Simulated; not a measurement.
## A constructed model of the (0001) surface of hcp Co, ferromagnetic, a pseudomorphic layer of Pt in the other hollow (bottom of the slab: a bare face, its two planes held)

Computed with PBE (plane waves to 420 eV, PAW).

Set-up: 7 atoms, 12.4 Å thick at the start with caps and adatoms (thin: gaps and levels are the slab's own); mesh 17x17x1; 0.1 eV smearing; dipole correction on; 2 atoms held, the rest relaxed; start symmetry kept, larger cells not searched; spin-polarised, ending with about 10.2 μB a cell; orders that need a larger cell were not tried, no spin-orbit, no U. In PBE it is, or lies within 0.01 eV a 1x1 cell of, the lowest of the 2 structures of its composition computed so far; subsurface sites and larger cells were not tried.

```json
{
  "work_function_of_the_top_face": "5.28 eV",
  "energy_released_by_relaxation": "0.010 eV",
  "magnetic_moment_of_the_cell": "10.21 μB",
  "cost": "very roughly 4 core-minutes"
}
```
